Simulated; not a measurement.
Take BN in the h-BN type structure (space group P6_3/mmc, No. 194; layered, stacked along the Cartesian z axis) as the base.

```xyz
4
Lattice="2.5058 0.0000 0.0000 -1.2529 2.1701 0.0000 0.0000 0.0000 6.6162" Properties=species:S:1:pos:R:3 pbc="T T T"
B      0.0000     1.4467     1.6541
B      1.2529     0.7234     4.9622
N      0.0000     1.4467     4.9622
N      1.2529     0.7234     1.6541
```

Method: plane-wave PAW DFT at the PBE-D3(BJ) level (unnamed code 420 eV), no spin-orbit coupling, earlier PAW set.

Before the change:

| Property | Result |
|---|---|
| Band gap | 4.24 eV |
| c/a ratio | 2.640 |
| Density | 2.29 g/cm³ |
| Gap character | indirect, k = (0.267, 1/3, 0) in the run's primitive reciprocal basis → M |

Modification: the layers are restacked (two layers a cell, second turned by 180° and shifted by a/√3 the other way, start P6_3/mmc; a/√3 is a third of the long diagonal of a hexagonal layer's cell, and shifts in brackets are in units of the in-plane vectors) and relaxed.

Starting cell:

```xyz
4
Lattice="-1.2529 -2.1701 0.0000 -1.2529 2.1701 0.0000 0.0000 0.0000 -6.6162" Properties=species:S:1:pos:R:3 pbc="T T T"
B     -1.2529     0.7234     0.0000
N     -1.2529    -0.7234     0.0000
B     -1.2529     0.7234    -3.3081
N      0.0000     0.0000    -3.3081
```

**Question.** What does the calculation give for the energy relative to the base after the change?

**Answer.** The energy rises by 2 meV/atom.

**Question.** What does the calculation give for the band gap after the change?

**Answer.** The band gap shrinks by 0.62 eV, from 4.24 eV to 3.62 eV.

**Question.** What happens to the c/a ratio?

**Answer.** The c/a ratio grows by 0.0175 (2.640 → 2.658).

**Question.** How does this affect the density?

**Answer.** The density falls by 0.01 g/cm³, from 2.29 g/cm³ to 2.28 g/cm³.

**Question.** Predict the new gap character.

**Answer.** The gap character (in this cell's own zone, which can be folded) becomes indirect, K–Γ (5 % along) → K (base: indirect, k = (0.267, 1/3, 0) in the run's primitive reciprocal basis → M).

Stability against distortions was not tested.
